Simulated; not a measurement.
# (Al,In)As alloys, zinc blende start, 16-atom cells

Cells and atoms relaxed. Order is of the mixed sites (0 random, negative unlike neighbours favoured); cells of high symmetry are ordered arrangements. Enthalpies are against end members in the zinc blende type.

Computed with PBE (plane waves to 420 eV, PAW). Scalar-relativistic, without spin–orbit coupling; PBE gaps are too small against experiment.

```csv
site fractions,space group,order in the first shell,volume (Å³/atom),mixing enthalpy (meV a site of the first mixed sublattice),PBE gap (eV)
"(1) Al 0.125, In 0.875",F-43m,-0.14,28.75,20,0.00
"(2) Al 0.250, In 0.750",Amm2,-0.11,27.94,36,0.09
"(3) Al 0.375, In 0.625",R3m,-0.07,27.13,48,0.17
"(4) Al 0.375, In 0.625",I-4m2,-0.24,27.09,35,0.23
"(5) Al 0.500, In 0.500",Ima2,-0.17,26.34,43,0.47
"(6) Al 0.500, In 0.500",Ima2,-0.17,26.34,43,0.47
"(7) Al 0.500, In 0.500",Ima2,-0.17,26.34,43,0.47
"(8) Al 0.500, In 0.500",R3m,0.00,26.37,56,0.36
"(9) Al 0.500, In 0.500",P-4m2,-0.33,26.29,31,0.49
"(10) Al 0.625, In 0.375",R3m,-0.07,25.61,47,0.70
"(11) Al 0.625, In 0.375",R3m,-0.07,25.61,47,0.70
"(12) Al 0.625, In 0.375",I-4m2,-0.24,25.57,36,0.77
"(13) Al 0.750, In 0.250",Amm2,-0.11,24.88,36,0.97
"(14) Al 0.875, In 0.125",F-43m,-0.14,24.18,20,1.41
```
